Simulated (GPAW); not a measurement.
```xyz
16
Lattice="0.0000 4.7657 4.7657 4.7657 0.0000 4.7657 4.7657 4.7657 0.0000" Properties=species:S:1:pos:R:3 pbc="T T T"
B      0.0000     0.0000     0.0200
B      2.3828     2.3828     0.0000
B      2.3828     0.0000     2.3828
B      4.7657     2.3828     2.3828
B      0.0000     2.3828     2.3828
B      2.3828     4.7657     2.3828
B      2.3828     2.3828     4.7657
B      4.7657     4.7657     4.7657
As     1.1914     1.1914     1.1914
As     3.5742     3.5742     1.1914
As     3.5742     1.1914     3.5742
As     5.9571     3.5742     3.5742
As     1.1914     3.5742     3.5742
As     3.5742     5.9571     3.5742
As     3.5742     3.5742     5.9571
As     5.9571     5.9571     5.9571
```

Level of theory: PBE, GPAW PAW datasets PBE (gpaw-data 1.0.1) (plane waves; GPAW 25.7.0).

The set-up and first iterations of a GPAW log for BAs (Imm2, 16 atoms in the cell):

```
Input parameters:
  convergence: {bands: -2,
                density: 1e-05}
  kpts: {gamma: True,
         size: (4, 4, 4)}
  maxiter: 150
  mode: {ecut: 950.0,
         name: pw}
  nbands: -4
  occupations: {fixmagmom: False,
                name: fermi-dirac,
                width: 0.02}
  symmetry: {symmorphic: False,
             tolerance: 0.0005}
  xc: PBE

species:
  B:
    name: Boron
    Z: 5.0
    valence: 3
    core: 2
    charge: 0.0
    file: B.PBE.gz

    # Using partial waves for B as LCAO basis

  As:
    name: Arsenic
    Z: 33.0
    valence: 5
    core: 28
    charge: 0.0
    file: As.PBE.gz

    # Using partial waves for As as LCAO basis

Reference energy: -497379.705339  # eV

Spin-paired calculation

Convergence criteria:
 Maximum [total energy] change in last 3 cyles: 0.0005 eV / valence electron
 Maximum integral of absolute [dens]ity change: 1e-05 electrons / valence electron
   [... lines left out ...]
   3 B      4.765660    2.382830    2.382830    ( 0.0000,  0.0000,  0.0000)
   4 B      0.000000    2.382830    2.382830    ( 0.0000,  0.0000,  0.0000)
   5 B      2.382830    4.765660    2.382830    ( 0.0000,  0.0000,  0.0000)
   6 B      2.382830    2.382830    4.765660    ( 0.0000,  0.0000,  0.0000)
   7 B      4.765660    4.765660    4.765660    ( 0.0000,  0.0000,  0.0000)
   8 As     1.191415    1.191415    1.191415    ( 0.0000,  0.0000,  0.0000)
   9 As     3.574245    3.574245    1.191415    ( 0.0000,  0.0000,  0.0000)
  10 As     3.574245    1.191415    3.574245    ( 0.0000,  0.0000,  0.0000)
  11 As     5.957075    3.574245    3.574245    ( 0.0000,  0.0000,  0.0000)
  12 As     1.191415    3.574245    3.574245    ( 0.0000,  0.0000,  0.0000)
  13 As     3.574245    5.957075    3.574245    ( 0.0000,  0.0000,  0.0000)
  14 As     3.574245    3.574245    5.957075    ( 0.0000,  0.0000,  0.0000)
  15 As     5.957075    5.957075    5.957075    ( 0.0000,  0.0000,  0.0000)

Unit cell:
           periodic     x           y           z      points  spacing
  1. axis:    yes    0.000000    4.765660    4.765660    48     0.1146
  2. axis:    yes    4.765660    0.000000    4.765660    48     0.1146
  3. axis:    yes    4.765660    4.765660    0.000000    48     0.1146

  Lengths:   6.739661   6.739661   6.739661
  Angles:   60.000000  60.000000  60.000000

Effective grid spacing dv^(1/3) = 0.1251
     iter     time        total  log10-change:
                         energy   eigst   dens
iter:   1 --:--:--   -95.876606   -0.06
iter:   2 --:--:--   -95.013322   -1.29  -0.72
iter:   3 --:--:--   -91.863521   -0.26  -0.75
iter:   4 --:--:--   -91.304730   -1.61  -1.23
iter:   5 --:--:--  -131.626684   +0.39  -1.25
iter:   6 --:--:--   -92.670531   +0.04  -0.39
iter:   7 --:--:--   -91.423511   -0.35  -0.95
iter:   8 --:--:--   -91.805216   -1.40  -1.56
iter:   9 --:--:--   -91.214179   -1.54  -1.29
iter:  10 --:--:--   -91.297500   -2.67  -2.07
iter:  11 --:--:--   -91.515331   -2.11  -1.68
iter:  12 --:--:--   -91.441126   -3.74  -1.43
iter:  13 --:--:--   -91.324670   -1.32  -1.47
iter:  14 --:--:--   -91.241552   -1.96  -1.71
iter:  15 --:--:--   -91.231113   -3.71  -2.02
iter:  16 --:--:--   -91.219182c  -2.62  -2.09
iter:  17 --:--:--   -91.219358c  -3.02  -2.73
iter:  18 --:--:--   -91.218301c  -3.33  -2.61
iter:  19 --:--:--   -91.219852c  -3.47  -3.00
iter:  20 --:--:--   -91.218470c  -3.56  -2.57
```

Q: Will this run converge, and how will it end?

A: The run ended unconverged after 150 iterations. It gives no final result for the task that was set. The log goes on:

```
   [... 13 lines left out ...]
iter:  34 --:--:--   -91.218268c  -5.56  -3.95
iter:  35 --:--:--   -91.218269c  -5.67  -4.90
iter:  36 --:--:--   -91.218269c  -5.53  -4.88
   [... lines left out ...]
iter: 149 --:--:--   -91.218269c  -6.71  -14.34c
iter: 150 --:--:--   -91.218269c  -6.71  -14.26c

Did not converge!

Here are some tips:

1) Make sure the geometry and spin-state is physically sound.
2) Use less aggressive density mixing.
3) Solve the eigenvalue problem more accurately at each scf-step.
4) Use a smoother distribution function for the occupation numbers.
5) Try adding more empty states.
6) Use enough k-points.
7) Don't let your structure optimization algorithm take too large steps.
8) Solve the Poisson equation more accurately.
9) Better initial guess for the wave functions.

See details here:

    https://gpaw.readthedocs.io/documentation/convergence.html
Traceback (most recent call last):
   [... frames left out ...]
gpaw.KohnShamConvergenceError: Did not converge!  See text output for help.
```

The starting cell has typed, rounded lattice constants, without a prior relaxation at this level. Its lattice was rescaled by up to half a per cent. For this run, on top of that: 2 x 2 x 2 supercell, one B atom moved by 0.02 angstrom along z.

The run was DFT PBE, plane waves, GPAW PAW datasets PBE (gpaw-data 1.0.1). Main settings of its input:

* **mode**: pw
* **ecut**: 950 eV
* **xc**: PBE
* **kpts**: 4 4 4
* **mesh shift (steps)**: 0 0 0
* **occupations.name**: fermi-dirac
* **occupations.width**: 0.02 eV
* **nbands**: -4
* **convergence.density**: 1e-05 e/electron
* **convergence.bands**: -2
* **symmetry.symmorphic**: false
* **symmetry.tolerance**: 0.0005
